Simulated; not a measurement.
**NaCl: response to strain**

The reference is NaCl in the rock salt structure (space group Fm-3m, No. 225).

```
CELL_PARAMETERS angstrom
      0.00000     2.80073     2.80073
      2.80073     0.00000     2.80073
      2.80073     2.80073     0.00000
ATOMIC_POSITIONS crystal
  Na 0.00000 0.00000 0.00000
  Cl 0.50000 0.50000 0.50000
```

Cartesian axes are those of the cell as printed.

Strains are applied to the cell and any free atomic positions relax.

Computed with Kohn–Sham DFT with the PBEsol functional, run with PAW and 420 eV plane waves, no spin-orbit coupling.

Notes on the quantities. energy relative to the base: free energy F.

| uniaxial strain ε_zz (%) | energy relative to the base (meV/atom) |
|---|---|
| -3 | 3.9 |
| -2.5 | 2.7 |
| -2 | ? |
| -1.5 | 0.9 |
| -1 | 0.4 |
| -0.5 | 0.1 |
| 0 | 0.0 |

### Question
Fit ΔE = Aε² + Bε³ (ε in %) to the rows shown and predict the withheld row.

### Answer
Least squares on the printed values gives A = 0.388 and B = -0.016 meV/atom (largest residual 0.0 meV/atom); this predicts 1.7 meV/atom, and the run gives 1.7 meV/atom, in agreement.

Stability against distortions was not tested.
